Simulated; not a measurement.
```yaml
crystal:
  lattice:
    - [-4.12999, 2.06339, -6.22962]
    - [4.13779, 6.20319, 2.07568]
    - [4.12551, 2.07454, -6.22291]
  atoms:
    - { symbol: Au, position: [0.80405, 0.19932, 0.60022] }
    - { symbol: Au, position: [0.74522, 0.49804, 0.75294] }
    - { symbol: Pt, position: [0.70414, 0.80228, 0.89667] }
    - { symbol: Au, position: [0.49600, 0.00238, 0.49898] }
    - { symbol: Au, position: [0.44831, 0.29715, 0.65095] }
    - { symbol: Au, position: [0.40169, 0.60285, 0.79905] }
    - { symbol: Au, position: [0.35400, 0.89762, 0.95102] }
    - { symbol: Pt, position: [0.14586, 0.09772, 0.55333] }
    - { symbol: Au, position: [0.10478, 0.40196, 0.69706] }
    - { symbol: Au, position: [0.04595, 0.70068, 0.84978] }
    - { symbol: Au, position: [0.94914, 0.30182, 0.14755] }
    - { symbol: Au, position: [0.90086, 0.59818, 0.30245] }
    - { symbol: Au, position: [0.84876, 0.90165, 0.45284] }
    - { symbol: Au, position: [0.65186, 0.09894, 0.04773] }
    - { symbol: Au, position: [0.59583, 0.39947, 0.20088] }
    - { symbol: Au, position: [0.55518, 0.70396, 0.34520] }
    - { symbol: Au, position: [0.29482, 0.19604, 0.10480] }
    - { symbol: Au, position: [0.25417, 0.50053, 0.24912] }
    - { symbol: Au, position: [0.19814, 0.80106, 0.40227] }
    - { symbol: Au, position: [0.00124, 0.99835, 0.99716] }
```

Method: PBE (plane waves to 420 eV, PAW). Scalar-relativistic, without spin–orbit coupling. Its k-point mesh 6×6×6, Fermi–Dirac width 0.05 eV.

Question: The cell above is already relaxed with this method. Work out from its lattice and positions the composition and order of the alloy, its volume per atom and its bond lengths.

Answer: A 20-atom cell of (Au,Pt) started in the face-centred cubic structure, site fractions Au 0.900, Pt 0.100, short-range order -0.02 among the nearest mixed sites of the first mixed sublattice (0 is random, a negative value favours unlike neighbours), space group P-1 at the end.
- volume per atom = 17.70 Å³
- Au–Au bonds (within 1.22 times the sum of covalent radii) = 2.930 Å on average, from 2.875 to 2.976 (97)
- Au–Pt bonds (within 1.22 times the sum of covalent radii) = 2.909 Å on average, from 2.881 to 2.932 (22)
- Pt–Pt bonds (within 1.22 times the sum of covalent radii) = 2.864 Å on average, from 2.864 to 2.864 (1)
